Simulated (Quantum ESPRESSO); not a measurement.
## Habitual settings against a tight run: Li₂S (Fm-3m, 3 atoms in the cell)

Self-consistent single point.

```
CELL_PARAMETERS angstrom
      0.00000     2.79066     2.79066
      2.79066     0.00000     2.79066
      2.79066     2.79066     0.00000
ATOMIC_POSITIONS crystal
  Li 0.75000 0.75000 0.75000
  Li 0.25000 0.25000 0.25000
  S  0.00000 0.00000 0.00000
```

Method of the run: LDA (PZ), GBRV 1.5 ultrasoft (LDA) pseudopotentials (plane waves; Quantum ESPRESSO).

Base settings: ecutwfc = 40 Ry; ecutrho = 200 Ry; occupations = fixed; potentials = {Li: li_lda_v1.4.uspp.F.UPF, S: s_lda_v1.4.uspp.F.UPF}; K_POINTS = automatic 10 10 10 0 0 0; nbnd = 10; conv_thr = 1e-10 Ry.

Tight run (finer mesh or higher cutoff; not a proven limit): ecutwfc: 40 Ry → 56 Ry; ecutrho: 200 Ry → 280 Ry; conv_thr: 1e-10 Ry → 7.3e-11 Ry; K_POINTS: automatic 10 10 10 0 0 0 → automatic 14 14 14 0 0 0. It gave top of the valence band (on the code's own zero) 2.52 eV; gap on the k-point mesh 3.12 eV; pressure -0.31 GPa.

Quick runs, as changes from the base:
- A: the base itself
- B: occupations: fixed → smearing; nbnd: 10 → default; conv_thr: 1e-10 Ry → 7.3e-06 Ry; K_POINTS: automatic 10 10 10 0 0 0 → automatic 4 4 4 0 0 0; smearing: default → cold; degauss: default → 0.036749 Ry
- C: ecutwfc: 40 Ry → 28 Ry; ecutrho: 200 Ry → 140 Ry; conv_thr: 1e-10 Ry → 7.3e-05 Ry; K_POINTS: automatic 10 10 10 0 0 0 → automatic 4 4 4 0 0 0
- D: ecutwfc: 40 Ry → 20 Ry; ecutrho: 200 Ry → 100 Ry; K_POINTS: automatic 10 10 10 0 0 0 → automatic 2 2 2 0 0 0
- E: ecutwfc: 40 Ry → 24 Ry; ecutrho: 200 Ry → 120 Ry; occupations: fixed → smearing; nbnd: 10 → default; K_POINTS: automatic 10 10 10 0 0 0 → automatic 1 1 1 1 1 1; smearing: default → gauss; degauss: default → 0.036749 Ry
- F: ecutwfc: 40 Ry → 32 Ry; ecutrho: 200 Ry → 256 Ry; conv_thr: 1e-10 Ry → 7.3e-06 Ry; pseudopotentials: {Li: li_lda_v1.4.uspp.F.UPF, S: s_lda_v1.4.uspp.F.UPF} → {Li: li_pbe_v1.4.uspp.F.UPF, S: s_pbe_v1.4.uspp.F.UPF}; K_POINTS: automatic 10 10 10 0 0 0 → automatic 6 6 6 0 0 0; input_dft: default → pbesol [PBEsol]

Dashes: gap of E, left out as unsure on this mesh or at this smearing; energy of F, another energy zero.

Gaps are read on each run's own mesh, which may miss the band edges.

† marks runs with another functional, U, potentials or spin treatment: their distance from the tight run is not a convergence error alone.

The count of work is k-points × plane waves × bands × iterations; it is no time. 

The starting cell comes from a database of computed structures (which also holds hypothetical and non-ambient phases and stackings), without a prior relaxation at this level. Its lattice was rescaled by a random factor within 2.5 % of one.

```tsv
run	energy less tight (meV/atom)	pressure less tight (GPa)	gap on the mesh less tight (eV)	count of work / tight
A	0.3	0.00	0.000	0.25
B	3.7	-0.16	0.000	0.021
C	22.1	-1.37	-0.013	0.010
D	677.4	-20.54	-0.185	0.0057
E	273.9	-4.19	–	0.0019
F†	–	1.73	0.049	0.031
```

Among the runs at the tight run's level, the energy misses run from 0.3 to 677.4 meV/atom.

Left out of this page: 1 run of the series outside the window shown, repeating another row's setting, or not comparable.
